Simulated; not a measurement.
The reference is CoAs (space group Pnma, No. 62; a = 5.238 Å, b = 3.428 Å, c = 5.725 Å; non-magnetic; a cell from a computed database, its experimental status unchecked). Axes: x, y, z lie along a, b, c of the conventional cell.

The values are results of an electronic-structure code, PBEsol, PAW, cutoff 420 eV, scalar-relativistic without spin-orbit coupling, not measurements.

For the base:

| Item | Result |
|---|---|
| Pressure | 0.0 GPa |

It is then changed as follows: the symmetric strain tensor [-0.0113 -0.0042 -0.0121; -0.0042 -0.0099 0.0109; -0.0121 0.0109 -0.0099], atoms relaxed at fixed cell.

**Question.** How does this affect the energy relative to the base?

**Answer.** The energy rises by 13 meV/atom.

**Question.** How does this affect the pressure?

**Answer.** The pressure (mean of the normal stresses, compression positive) goes from zero to 6.3 GPa.

Without a gap, meshes like the base's 9×14×8 leave anisotropic stresses uncertain by several tenths of a GPa, and small strain energies with them. No phonon test of stability was made. Seeded moments were not kept for the base. All final runs are without spin polarisation.
